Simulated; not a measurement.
Base system: BeTe in the zinc blende structure (space group F-43m, No. 216; a = 5.664 Å). Axes: x, y, z lie along the cube axes.

It is then changed as follows: biaxial strain −2.63 %, plane normal [001], relaxed out of plane (Cartesian); in-plane vectors clamped, the third vector and the atoms free.

Levels (PAW): PBE (420 eV, scalar-relativistic without spin-orbit coupling); r2SCAN (500 eV, scalar-relativistic without spin-orbit coupling); HSE06 (420 eV, no spin-orbit coupling); PBE+SOC (420 eV, spin-orbit coupling included).

At the geometry relaxed with PBE, these levels gave the following band gaps, in shuffled order: (a) 1.46 eV, (b) 2.10 eV, (c) 2.41 eV, (d) 1.75 eV.

### Question
Match each gap to its level.

### Answer
(a) PBE+SOC; (b) r2SCAN; (c) HSE06; (d) PBE.

Single points use the geometry relaxed with PBE. The hybrid gap comes from the SCF mesh plus the semilocal run's edge points and a few special points and is an upper bound. Differences between runs with and without spin-orbit coupling are approximate. Spin-orbit coupling, missing from the scalar runs, can matter with Te. Stability against distortions was not tested.
